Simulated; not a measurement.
```
CELL_PARAMETERS angstrom
     -0.00256    -5.88350    -4.55465
     -5.09654     2.93953    -4.55465
      5.09407     2.94106    -4.55090
ATOMIC_POSITIONS crystal
  Ga 0.35933 0.36021 0.86157
  Ga 0.35639 0.85630 0.35502
  Ga 0.85765 0.35581 0.35459
  Ir 0.84579 0.84495 0.84664
  Ga 0.64456 0.64379 0.14916
  Ga 0.64662 0.14791 0.64096
  Ga 0.14593 0.64716 0.64181
  Ga 0.14268 0.14044 0.14672
  Ir 0.15505 0.15421 0.65336
  Ga 0.14370 0.64361 0.14498
  Ga 0.64419 0.14235 0.14541
  Ga 0.63979 0.64067 0.63843
  Ga 0.85956 0.85732 0.35328
  Ga 0.85209 0.35338 0.85904
  Ga 0.35284 0.85407 0.85819
  Ga 0.35621 0.35544 0.35084
  O  0.74692 0.90317 0.59368
  O  0.74929 0.40303 0.10007
  O  0.24914 0.90059 0.09880
  O  0.25487 0.40724 0.59437
  O  0.25326 0.09809 0.39463
  O  0.24999 0.59768 0.90291
  O  0.74625 0.10461 0.90230
  O  0.75014 0.59762 0.40220
  O  0.90019 0.09981 0.25000
  O  0.90412 0.59299 0.74707
  O  0.40701 0.09588 0.75293
  O  0.40122 0.59878 0.25000
  O  0.10291 0.89709 0.75000
  O  0.09904 0.40089 0.24926
  O  0.59911 0.90096 0.25074
  O  0.59619 0.40381 0.75000
  O  0.09941 0.75086 0.40120
  O  0.09683 0.25308 0.90632
  O  0.59276 0.74513 0.90563
  O  0.59697 0.25071 0.39993
  O  0.89539 0.25375 0.59770
  O  0.90191 0.74674 0.10537
  O  0.40238 0.24986 0.09780
  O  0.40232 0.75001 0.59709
```

Methods: PBE (plane waves to 420 eV, PAW); PBE with spin-orbit coupling (plane waves to 420 eV, PAW). Geometries and values that name no level are of the first. Values not marked SOC have no spin–orbit coupling; PBE gaps are too small against experiment. Its k-point mesh 3×3×3, Fermi–Dirac width 0.01 eV.

Problem. Give the composition and order of this alloy cell, and its volume, bond lengths and gap.

Solution. A 40-atom cell of (Ga,Ir)2O3 started in the corundum structure, site fractions Ga 0.875, Ir 0.125, short-range order -0.14 in the first shell of the mixed sites (0 is random, a negative value favours unlike neighbours), space group C2 at the end.
The volume per atom is 10.24 Å³ and the Ga–O bonds is 2.035 Å on average, from 1.929 to 2.179 (84). The Ir–O bonds is 2.072 Å on average, from 2.053 to 2.082 (12) and the PBE gap over the mesh and a search of the zone comes out as 0.23 eV. The PBE+SOC gap over the mesh and listed points off it is 0.06 eV.
